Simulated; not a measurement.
The parent structure is a 12-atom supercell of Rh in the fcc (Cu type) structure (space group Fm-3m, No. 225; a = 3.8303 Å) at its relaxed geometry.

Level of theory: PBE, no SOC, earlier PAW set.

Before the change:

- Pressure: 0.0 GPa
- Mean distance from the defect site to its nearest host atoms: 271 pm

One thing is altered: a neutral As on a Rh site, atoms relaxed at fixed cell, starting from a slightly rattled geometry.

### Question
Predict the new largest displacement of a host atom from its site in the perfect cell, pressure and mean distance from the defect site to its nearest host atoms.

### Answer
The largest displacement of a host atom from its site in the perfect cell amounts to 0.02 Å; the pressure goes from zero to 1.5 GPa; the mean distance from the defect site to its nearest host atoms stays 271 pm.

In so small a cell the defect repeats every few ångströms: this is an ordered compound, not a dilute defect. The final runs are not spin-polarised. The defect cell is not spin-polarised.
